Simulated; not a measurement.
WS2 (R3m, No. 160, 3 atoms in the cell; start mp-9813; a measured phase of this formula has another space group), treated with PBE0 (plane waves, PAW).

Run with plane-wave cutoff 460 eV, 10×10×10 k mesh, Fermi–Dirac smearing 0.01 eV, no spin polarisation, scalar-relativistic PAW data made under PBE.

Cell (relaxed with PBEsol):

WS2 has the trigonal space group R3m, hexagonal axes (No. 160), Pearson symbol hR3. Cell: a = b = 3.1474 Å, c = 19.1304 Å, α = β = 90.00°, γ = 120.00°. W on 3a is surrounded by 6 S at 2.399 Å (trigonal prismatic). S1 on 3a is surrounded by 3 W at 2.399 Å (trigonal pyramidal). S2 on 3a is coordinated by 3 W at 2.399 Å (trigonal pyramidal). (Neighbours: up to the widest gap in distance over summed covalent radii, below 1.35, at either atom; cation-cation and far metal-metal contacts left out.)
(The calculation used a cell of 3 atoms; values per cell refer to that cell.)

Question: What does this level give for the band gap, smallest direct gap on the k points sampled and direct gap at Γ?

Answer: 
band gap: 2.41 eV
smallest direct gap on the k points sampled: 3.47 eV
direct gap at Γ: 5.04 eV

Note: cell and atoms aren't relaxed at this level (largest force component 0.17 eV/Å, pressure 0.7 GPa); the cell has widely spaced layers and the level no dispersion term, so their spacing and the moduli can rest on weak binding.

The k points sampled miss K, where the direct gap of such layers is smallest: the direct gap of 3.47 eV is at (0, 0.3, −0.3), near K, and is only an upper bound to the true smallest direct gap.

Spin–orbit coupling is not included.

Static lattice: no zero-point or thermal effects.

The result took roughly 7 core-minutes.

A start named mp-… is a Materials Project structure, which need not be a measured phase.
